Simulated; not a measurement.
Consider Si in the diamond structure (space group Fd-3m, No. 227; a = 5.434 Å). Axes: x, y, z lie along the cube axes.

Calculations: DFT with PBEsol, PAW potentials and a 420 eV plane-wave cutoff, scalar-relativistic without spin-orbit coupling.

A first run, uniaxial strain ε_yy = −0.77 %, gives secant values C11 ≈ 160 GPa and C12 ≈ 64 GPa from its stress. A second run applies isotropic strain +1.76 %.

Problem. What does linear elasticity predict for the bulk modulus −ΔP/(ΔV/V₀) in the second run, and what does the run give?

Solution. Linear elasticity: (C11 + 2 C12)/3 = 96 GPa. The run gives 82 GPa; any difference comes from nonlinear terms at these strains and numerical noise.

Whether these cells are dynamically stable was not tested.
